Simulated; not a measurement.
# Input and output of a self-consistent single point for FePt (P4/mmm, 2 atoms in the cell) (unnamed code)

Computed with PBE (plane waves, PAW; the unnamed code).

Input:

Unnamed-code input:
```yaml
# FePt
crystal:
  lattice:
    - [2.73360000, 0.00000000, 0.00000000]
    - [0.00000000, 2.73360000, 0.00000000]
    - [0.00000000, 0.00000000, 3.72855000]
  atoms:
    - { symbol: Fe, position: [0.00000000, 0.00000000, 0.00000000], spin: 3.0 }
    - { symbol: Pt, position: [0.50000000, 0.50000000, 0.50000000] }
basis:
  ecutwfc: 420.0
kpoints:
  mp_grid: { grid: [12, 12, 9] }
hamiltonian:
  xc: pbe
  pseudopotentials: { kind: paw }
magnetization:
  spin_polarized: true
scf:
  occupations: { method: gaussian, width: 0.1 }
output:
  forces: true
  eigenvalues: true
  stress: true
```

Output, abridged:

```
WARN dft: RAYON_NUM_THREADS=1 ignored (pool sized by the plan → 1); use --threads N
Pseudopotentials: kind: paw
Pseudopotential: Fe, paw, valence charge 16
Pseudopotential: Pt, paw, valence charge 18
Crystal: 2 atoms, lattice volume = 27.862 Å³
Basis set: ecut = 420 eV, 553 PW (Γ), exchange–correlation on 40×40×50 points (8 copies of the dense FFT grid, shifted against one another)
Bands: 23, of which v1, the nominal top of the filled ones, is band 17 counted from 1 (16 counted from 0)
Symmetry: 16 space group operations
Space group: P4/mmm (ITA 123), of the structure as read, at distance tolerance 3.0e-5 Å
Magnetic group: BNS 123.339 (UNI 999), of the structure as read, at distance tolerance 3.0e-5 Å
k-points: 140 of 1296
Initial density: superposition of atomic densities (chi_scale 0.1, normalization cell)
Starting moments: Σ|m| = 3 μB on 1 of 2 sites
Initial wavefunctions: pseudopotential atomic-orbital guess
Eigensolver: davidson
Functional: x = pbe(κ = 0.804, μ = 0.2195149727645171), c = pbe(β = 0.06672455060314922)
SCF iter   1: F=—  HF=-17004.109694 eV  |F-HF|=—  |Δ(HF+E_count)|=         —  Δρ=6.94e-2 (↑4.14e-2 ↓6.94e-2)  dr2=4.45e0  dr2_m=9.10e-2  M=3.035 μB ∫|m|=3.104 μB  β_m=0.30  ethr=3.10e-3  ⟨swp⟩=4.6  Hψ=23626  notcnv=0
Mixer restart at iter 1: flushing history
all-band conjugate gradients solve this SCF's bands
preconditioner: auto → none
SCF iter   2: F=—  HF=-17003.910359 eV  |F-HF|=—  |Δ(HF+E_count)|=   1.99e-1  Δρ=4.77e-2 (↑2.40e-2 ↓4.77e-2)  dr2=1.49e0  dr2_m=1.12e-1  M=3.185 μB ∫|m|=3.271 μB  β_m=0.52  ethr=3.10e-3  ⟨swp⟩=2.0  Hψ=10035  notcnv=1  defer=315
SCF iter   3: F=—  HF=-17003.932998 eV  |F-HF|=—  |Δ(HF+E_count)|=   2.26e-2  Δρ=1.25e-2 (↑1.25e-2 ↓9.67e-3)  dr2=2.27e-2  dr2_m=2.49e-2  M=3.300 μB ∫|m|=3.436 μB  β_m=0.67  ethr=3.10e-3  ⟨swp⟩=2.1  Hψ=10149  notcnv=0  defer=313
SCF iter   4: F=—  HF=-17003.975182 eV  |F-HF|=—  |Δ(HF+E_count)|=         —  Δρ=1.26e-2 (↑1.02e-2 ↓1.26e-2)  dr2=1.18e-1  dr2_m=1.75e-3  M=3.333 μB ∫|m|=3.493 μB  β_m=0.67  ethr=6.66e-5  ⟨swp⟩=2.0  Hψ=14461  notcnv=0  defer=361
Mixer restart at iter 4: flushing history
SCF iter   5: F=—  HF=-17004.038881 eV  |F-HF|=—  |Δ(HF+E_count)|=   6.37e-2  Δρ=2.52e-2 (↑2.24e-2 ↓2.52e-2)  dr2=5.85e-1  dr2_m=2.12e-3  M=3.242 μB ∫|m|=3.417 μB  β_m=0.43  ethr=6.66e-5  ⟨swp⟩=3.0  Hψ=13856  notcnv=0  defer=361  recentre
SCF iter   6: F=—  HF=-17003.958396 eV  |F-HF|=—  |Δ(HF+E_count)|=   8.05e-2  Δρ=1.97e-3 (↑1.55e-3 ↓1.97e-3)  dr2=1.04e-3  dr2_m=6.04e-4  M=3.314 μB ∫|m|=3.481 μB  β_m=0.50  ethr=6.66e-5  ⟨swp⟩=2.1  Hψ=14484  notcnv=0  defer=349
SCF iter   7: F=—  HF=-17003.958942 eV  |F-HF|=—  |Δ(HF+E_count)|=   5.46e-4  Δρ=9.90e-4 (↑7.24e-4 ↓9.90e-4)  dr2=2.68e-5  dr2_m=1.78e-4  M=3.312 μB ∫|m|=3.483 μB  β_m=0.66  ethr=3.06e-6  ⟨swp⟩=2.0  Hψ=8348  notcnv=0  defer=346
SCF iter   8: F=—  HF=-17003.959112 eV  |F-HF|=—  |Δ(HF+E_count)|=   1.70e-4  Δρ=3.17e-4 (↑1.87e-4 ↓3.17e-4)  dr2=3.26e-5  dr2_m=1.15e-5  M=3.311 μB ∫|m|=3.486 μB  β_m=0.64  ethr=7.89e-8  ⟨swp⟩=2.0  Hψ=11085  notcnv=0  defer=345
SCF iter   9: F=—  HF=-17003.959106 eV  |F-HF|=—  |Δ(HF+E_count)|=   6.09e-6  Δρ=8.60e-5 (↑4.21e-5 ↓8.60e-5)  dr2=3.11e-6  dr2_m=5.90e-7  M=3.311 μB ∫|m|=3.486 μB  β_m=0.82  ethr=7.89e-8  ⟨swp⟩=2.2  Hψ=7893  notcnv=0  defer=345
SCF iter  10: F=—  HF=-17003.959106 eV  |F-HF|=—  |Δ(HF+E_count)|=   2.08e-7  Δρ=1.48e-5 (↑8.20e-6 ↓1.48e-5)  dr2=1.01e-7  dr2_m=2.46e-8  M=3.311 μB ∫|m|=3.486 μB  β_m=0.77  ethr=9.16e-9  ⟨swp⟩=1.9  Hψ=7782  notcnv=0  defer=345
SCF iter  11: F=—  HF=-17003.959106 eV  |F-HF|=—  |Δ(HF+E_count)|=   1.40e-9  Δρ=3.30e-6 (↑3.30e-6 ↓1.65e-6)  dr2=1.09e-9  dr2_m=1.41e-9  M=3.311 μB ∫|m|=3.486 μB  β_m=0.87  ethr=2.97e-10  ⟨swp⟩=2.2  Hψ=9015  notcnv=0  defer=345
SCF iter  12: F=-17003.959106 eV  HF=-17003.959106 eV  |F-HF|=1.53e-10  |Δ(HF+E_count)|=  5.09e-10  Δρ=7.33e-7 (↑4.91e-7 ↓7.33e-7)  dr2=1.87e-10  dr2_m=7.02e-11  M=3.311 μB ∫|m|=3.486 μB  ethr=3.22e-12  ⟨swp⟩=4.2  Hψ=21962  notcnv=0
SCF 1 converged in 12 iterations: F = -17003.959106 eV  dr2 = 1.87e-10
SCF converged after 12 iterations
Magnetization: 3.3113 μB (18.6557 up, 15.3443 down)
Absolute magnetization: 3.4871 μB (∫|ρ↑−ρ↓|, with the PAW one-centre terms)
Spin contamination: 0.0889 ħ² per cell (⟨S²⟩ above its minimum at these occupations)
Per-site moments (μB) at R_I (Å): [(2.9813937696800488, 1.1077607246628518), (0.39519999093726355, 1.1077607246628518)]
Free energy (F): -17003.959106 eV
Harris-Foulkes:  -17003.959106 eV  (|F-HF|=1.53e-10)
Internal energy: -17003.951182 eV  (E = F + TS)
E sigma→0 (E₀):  -17003.955144 eV
Entropy (-TS):   -0.007924 eV (-3.962 meV/atom)
Fermi energy:    20.311232 eV
--- Per-component energies (eV) ---
  E_band       = -375.041929
  E_kinetic    = 983.850763
  E_local      = -3672.475562  (includes V_loc(G=0)·N_el)
  E_nonlocal   = 422.012926
  E_hartree    = 1467.705790
  E_xc         = -378.916704
  E_vxc        = -453.609861  (∫ρ·V_xc dr)
  E_paw        = -10822.155524  (= ΣΔE_a)
  E_vpaw       = -590.232754  (= ΣTr[D̂ρ^β])
  E_aug_tail   = 0.001073  (compensation charges beyond the density's cutoff)
  E_ewald      = -5003.973945
  E_smearing   = -0.007924  (= −TS)
  E_closure    = -0.000000  (closes the sum)
  Σ components = -17003.959106   (vs F -17003.959106, Δ=0.00e0)
--- Forces (eV/Å), atoms counted from 1 ---
  atom   1  Fe    -0.00000000     0.00000000     0.00000000
  atom   2  Pt     0.00000000    -0.00000000    -0.00000000
  max |Σ_I F_I| component: 1.30e-28 eV/Å
--- Stress (GPa, compression-positive) ---
        1.105684      -0.000000      -0.000000
       -0.000000       1.105684      -0.000000
       -0.000000      -0.000000       2.301819
  P = ⅓ Tr σ = 1.5044 GPa (15.044 kbar)
  The stress holds the Pulay correction. Without it, at fixed plane waves, as pw.x and ABINIT print it: P = 1.4214 GPa
--- Band table (eV; the first three rows and the last of 280) ---
  k-point 0 ↑: bands = ["-78.3161", "-68.5497", "-34.7531", "-34.4658", "-34.4658", "-32.5250", "-32.4347", "-32.4347", "10.7568", "14.0091", "14.1979", "16.8800", "16.8800", "17.4039", "18.1772", "18.3906", "19.7794", "19.9083", "19.9083", [...]
  k-point 1 ↑: bands = ["-78.3160", "-68.5497", "-34.7520", "-34.4655", "-34.4655", "-32.5275", "-32.4350", "-32.4350", "10.9103", "14.0758", "14.2429", "16.9412", "16.9412", "17.3348", "18.2031", "18.3176", "19.7482", "19.7638", "19.7638", [...]
  k-point 2 ↑: bands = ["-78.3160", "-68.5497", "-34.7492", "-34.4647", "-34.4647", "-32.5336", "-32.4358", "-32.4358", "11.3474", "14.2526", "14.3659", "17.1237", "17.1237", "17.1512", "18.1175", "18.2735", "19.3814", "19.3814", "19.6641", [...]
  k-point 139 ↓: bands = ["-78.0371", "-65.1080", "-32.3954", "-32.3954", "-32.1786", "-31.2800", "-31.2555", "-31.2555", "14.4582", "15.6798", "15.6798", "18.0365", "19.0305", "19.0305", "19.2059", "21.1774", "21.2347", "22.0803", "27.5153", [...]
```

The run converged in 12 iterations.

The starting cell has typed, rounded lattice constants, without a prior relaxation at this level. Its lattice was rescaled by up to half a per cent. Spin-orbit coupling is off. The magnetic order is the one reached from the typed start; others were not searched systematically. The unnamed code's pressure includes its estimate of the finite-basis (Pulay) stress.
